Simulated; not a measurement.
**Effect of O → Te on KTaO3**

The reference is KTaO3 in the cubic perovskite structure (space group Pm-3m, No. 221; a = 4.023 Å).

It is then changed as follows: every O is replaced by Te, then cell and atoms are relaxed.

Calculations: PBE, PAW, 420 eV (spin-orbit coupling left out), earlier PAW set. Settings: 6×6×6 k-points, 0.05 eV Fermi–Dirac smearing, for the changed cell.

```
quantity                             base      changed         shift
-----------------------------  ----------  -----------  ------------
volume per atom                  13.02 Å³     33.86 Å³     +20.84 Å³
density                        6.84 g/cm³   5.91 g/cm³  -0.923 g/cm³
lattice parameter a            7.603 bohr  10.454 bohr  +2.8516 bohr
shortest interatomic distance  3.801 bohr   5.227 bohr   +1.426 bohr
band gap                          2.17 eV         zero             –
```

Final structure:

```
KTaTe3
1.0
    5.53221     0.00000     0.00000
    0.00000     5.53221     0.00000
    0.00000     0.00000     5.53221
K Ta Te
1 1 3
Direct
  0.00000   0.00000   0.00000
  0.50000   0.50000   0.50000
  0.00000   0.50000   0.50000
  0.50000   0.50000   0.00000
  0.50000   0.00000   0.50000
```

Spin-orbit coupling, missing from the scalar runs, can matter with Ta. Whether these cells are dynamically stable was not tested. As relaxed here, KTaTe3 is a hypothetical phase, not in the database extracts checked. The final runs are not spin-polarised. KTaTe3 has a high density of states at the Fermi level and may be magnetic at this level.
